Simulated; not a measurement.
We look at the energy of configuration A over configuration B. The value is E(A) − E(B).

Cell A: a stack of composition HfSi2As4 on the in-plane vectors of As (R-3m) (0001), but not a cut of that crystal, 7 atoms, hexagonal cell of 3.78 Å (12.4 Å²), symmetry P-6m2, 9.9 Å thick under 16 Å of vacuum, so it may be strained; planes from bottom to top: As | Si | As | Hf | As | Si | As; foreign atoms: Hf bound to 6 As at 2.68 Å; two times Si bound to 4 As at 2.34–2.43 Å; a model cell; spin state with PBE: run without spin, k-point mesh 9×9×1.
```yaml
crystal:
  lattice:
    - [3.78426, 0.00000, 0.00000]
    - [-1.89213, 3.27727, 0.00000]
    - [0.00000, 0.00000, 25.62111]
  atoms:
    - { symbol: Hf, position: [0.33333, 0.66667, 0.50000] }
    - { symbol: As, position: [0.66667, 0.33333, 0.56060] }
    - { symbol: Si, position: [0.66667, 0.33333, 0.65184] }
    - { symbol: As, position: [0.33333, 0.66667, 0.69310] }
    - { symbol: As, position: [0.66667, 0.33333, 0.43940] }
    - { symbol: Si, position: [0.66667, 0.33333, 0.34816] }
    - { symbol: As, position: [0.33333, 0.66667, 0.30690] }
```

Cell B: a stack of composition HfSi2As4 on the in-plane vectors of As (R-3m) (0001), but not a cut of that crystal, 7 atoms, hexagonal cell of 3.78 Å (12.4 Å²), symmetry P-6m2, 9.8 Å thick under 16 Å of vacuum, so it may be strained; planes from bottom to top: As | Si | As | Hf | As | Si | As; foreign atoms: Hf bound to 6 As at 2.68 Å; two times Si bound to 4 As at 2.32–2.42 Å; a model cell; spin state with PBE: run without spin, k-point mesh 9×9×1.
```
CELL_PARAMETERS angstrom
      3.78426     0.00000     0.00000
     -1.89213     3.27727     0.00000
      0.00000     0.00000    25.62111
ATOMIC_POSITIONS crystal
  Hf 0.33333 0.66667 0.50000
  As 0.66667 0.33333 0.56056
  Si 0.66667 0.33333 0.65122
  As 0.00000 0.00000 0.69208
  As 0.66667 0.33333 0.43944
  Si 0.66667 0.33333 0.34878
  As 0.00000 0.00000 0.30792
```

All numbers come from an electronic-structure code, plane waves with PAW, its PAW set soft_1, cutoff 420 eV, 500 eV for r2SCAN. The structures are at rest with PBE+D3(BJ), within the held lattices; other levels are single points on them. HSE06 runs on coarser k-point meshes, mended by the PBE difference between the two meshes. Neutral cells; Fermi-Dirac smearing of at most 0.05 eV in the solids, energies taken to zero width. The lattices are those relaxed with PBE+D3(BJ) or held as stated, so at other levels the solids can be strained, which adds to the spread. A dispersion term (D3(BJ), or D4 for r2SCAN) was computed beside these levels and is taken off wherever the name lacks it. No zero-point or thermal terms. The structures are the rest points that the relaxations reached, not proven lowest. The runs are scalar-relativistic, without spin-orbit coupling. Values are for these cell sizes. The state moves with the level: B is free of partly filled levels with r2SCAN but metallic or partly filled with PBE. The state moves with the level: B is free of partly filled levels with r2SCAN+D4 but metallic or partly filled with PBE. The state moves with the level: A is free of partly filled levels with HSE06 but metallic or partly filled with PBE; B is free of partly filled levels with HSE06 but metallic or partly filled with PBE. Cell A has symmetry P-6m2 and got no random move, so less symmetric positions, which may lie lower, weren't tried. Cell B has symmetry P-6m2 and got no random move, so less symmetric positions, which may lie lower, weren't tried.

Question: What is the computed value (PBE)?

Answer: 0.06 eV for A less B, so B lies lower.

Question: What do the other levels give, and how wide is the spread?

Answer: 
| Functional | value (eV) | less PBE |
|---|---|---|
| PBE+D3(BJ) | 0.07 | 0.01 |
| r2SCAN | 0.08 | 0.02 |
| r2SCAN+D4 | 0.08 | 0.02 |
| HSE06 | 0.07 | 0.01 |

The levels span only 0.02 eV, too little to tell them apart.
